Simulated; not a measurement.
Take GaP in the zinc blende structure (space group F-43m, No. 216) as the base.

```
CELL_PARAMETERS angstrom
      0.00000     2.75299     2.75299
      2.75299     0.00000     2.75299
      2.75299     2.75299     0.00000
ATOMIC_POSITIONS crystal
  Ga 0.00000 0.00000 0.00000
  P  0.25000 0.25000 0.25000
```

Cartesian axes are those of the cell as printed.

All numbers come from PBE (plane waves to 420 eV, PAW, no spin-orbit coupling).

Strains are applied to the cell and any free atomic positions relax.

One change was made to it. Results:

The gap character becomes indirect, Γ → Γ–M (87 % along) (base: direct at Γ); the valence-band top at Γ (three highest levels, from the VBM) goes from 0.00, 0.00, 0.00 eV to 0.00, -0.14, -0.14 eV; the band gap drops by 0.21 eV to 1.37 eV.

Question: What was done to the base?
(A) uniaxial strain ε_zz = +1.50 %
(B) uniaxial strain ε_zz = +0.50 %
(C) uniaxial strain ε_zz = −3.00 %
(D) uniaxial strain ε_zz = −2.50 %

Answer: D, uniaxial strain ε_zz = −2.50 %. For comparison, the band gap in the other runs: uniaxial strain ε_zz = +0.50 % gives 1.53 eV; uniaxial strain ε_zz = −3.00 % gives 1.31 eV; uniaxial strain ε_zz = +1.50 % gives 1.43 eV.

Stability against distortions was not tested. The real GaP has an indirect gap at ambient pressure; PBE orders its close-lying valleys differently. k-point labels follow each cell's own Brillouin zone.

The program is an electronic-structure code.
